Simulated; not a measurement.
Bi on the Te site in zinc-blende CdTe: one set of geometries, relaxed with PBE, evaluated (PAW, plane waves to 420 eV, 500 eV under r2SCAN) with PBE, r2SCAN.

Set-up: 64-site cell; 2×2×2 shifted k-points; start: the Te site; charged states image-corrected; no spin–orbit coupling; not converged in cell size.

```csv
quantity,PBE,r2SCAN
host gap (eV),0.58,1.07
ε(+1/0) above the VBM (eV),not bound,not settled
ε(0/−1) above the VBM (eV),0.29,0.38
"neutral formation energy against rhombohedral Bi, trigonal Te (eV)",1.96,2.16
largest moment on one atom at charge 0 (μB),0.15,0.18
```

PBE narrows the gap by 0.49 eV against r2SCAN, the highest level run, and puts the level shown 0.090 eV lower above the valence-band maximum (from the rounded values).

"Not bound" means that the carrier spreads over host band states in this cell; a shallow level, bound over tens of ångströms, can't be resolved here.

The program is a code for electronic structure.
